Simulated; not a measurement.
The structure below was relaxed with r2SCAN (plane waves to 500 eV, PAW, no spin-orbit coupling).

```
CELL_PARAMETERS angstrom
     -2.63876     2.63876     4.23397
      2.63876    -2.63876     4.23397
      2.63876     2.63876    -4.23397
ATOMIC_POSITIONS crystal
  Os 0.50000 0.50000 0.00000
  Os 0.25000 0.75000 0.50000
  Cd 0.18178 0.18178 0.00000
  Cd 0.93178 0.43178 0.50000
  Cd 0.56822 0.06822 0.50000
  Cd 0.81822 0.81822 0.00000
```

Task: Find the space group and the Wyckoff positions.

Result: Space group I4₁/amd, origin choice 1 (No. 141); a = 5.278 Å, b = 5.278 Å, c = 8.468 Å, α = 90.00°, β = 90.00°, γ = 90.00°

```
atom  site  symmetry       x       y       z
----  ----  --------  ------  ------  ------
Os      4b      -4m2  0.0000  0.0000  0.5000
Cd      8e      2mm.  0.0000  0.0000  0.1818
```

Task: Describe the coordination.

Result: The crystal has 12 atoms in its conventional cell. Cell: a = b = 5.2775 Å, c = 8.4679 Å, α = β = γ = 90.00°. Os is coordinated by 6 Cd at 2.695–2.701 Å. Cd has 3 Os at 2.695–2.701 Å and 2 Cd at 2.809 Å and 1 Cd at 3.079 Å and 4 Cd at 3.383 Å. (Neighbours: up to the widest gap in distance over summed covalent radii, below 1.35, at either atom.)

Whether these cells are dynamically stable was not tested. All final runs are without spin polarisation. The cell was made from OsTe2 by this change: Te → Cd; the result is a hypothetical phase, not in the database extracts checked. Cd2Os changed shape or symmetry markedly on relaxing and may have left the parent's structure type.

The program is an electronic-structure code.
